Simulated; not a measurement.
## Pulling apart zinc-blende BP on a (110) plane

A periodic column of 16 atoms of zinc-blende BP on a (110) plane, 12.9 Å high with a cross-section of 14.63 Å², is opened rigidly by δ between two planes (BP and BP) that lie 1.61 Å apart in the crystal; no atom relaxes. E is the energy per area over the closed crystal. It reaches 5.60 J/m² at δ = 3.5 Å and 5.612 J/m² at 7 Å, which is taken as W, the work of separation into unrelaxed faces. Rose's binding relation, made for metals, has E = W·[1 - (1 + t)·exp(-t)] with t = δ/λ, so each row gives a t, and t should be a line through zero in δ. At large t a small error in W moves t much: 1 % in W is about 0.05 at t = 3. Computed with PBE (plane waves to 420 eV, PAW). All rows share a 9×6×3 k mesh and Fermi-Dirac smearing of 0.05 eV (energies taken to zero smearing), without spin polarisation or spin-orbit coupling.

| δ (Å) | t | E (J/m²) |
|---|---|---|
| 0.30 | 0.57 | 0.638 |
| 0.45 | 0.88 | 1.228 |
| 0.60 | 1.19 | 1.870 |
| 0.80 | 1.63 | 2.716 |
| 1.00 | 2.10 | 3.477 |
| 1.70 | ? | ? |

Question: Fit t against δ with a straight line, and predict the withheld value at δ = 1.70.

Answer: With u = δ - 0.63, the rows have u = -0.33000, -0.18000, -0.03000, 0.17000, 0.37000. Means: u 0, t 1.274. About the means, the sum of products is 0.67190 and the sum of squares of u is 0.30800; the slope is their ratio. Least squares gives t = 1.274 + 2.181·u. Residuals (row less fit): 0.016, -0.001, -0.019, -0.015, 0.019; standard error 0.020 (degrees of freedom: 3). The slope gives λ = 0.46 Å, and the line's value at δ = 0 is -0.10, where the relation has zero. The relation's largest opening stress is W/(e·λ) = 5.612/(2.718 × 0.46) × 10 = 45 GPa; the steepest step between computed openings has 43 GPa. At the withheld row, u = 1.07000, so t = 1.274 + 2.181 × 1.07000 = 3.608. The calculation gives 3.88, 0.272 above the prediction (8.2 % of the range of t, with the withheld row included). The row lies outside the fitted rows, so this is an extrapolation.

 Openings of 0.15, 1.3, 2.2 and 2.8 Å were run too and aren't shown. Only series are tabulated where E rises all the way to W of 0.6 J/m² or more and the shown t lie near a line through zero, so the table doesn't show how often the relation holds.

In energy, the predicted t means E = 5.612 × [1 - (1 + 3.61)·exp(-3.61)] = 4.91 J/m², against 5.05 J/m² from the run.

Each row is one calculation, so residuals can be the form's limits or numerical noise.
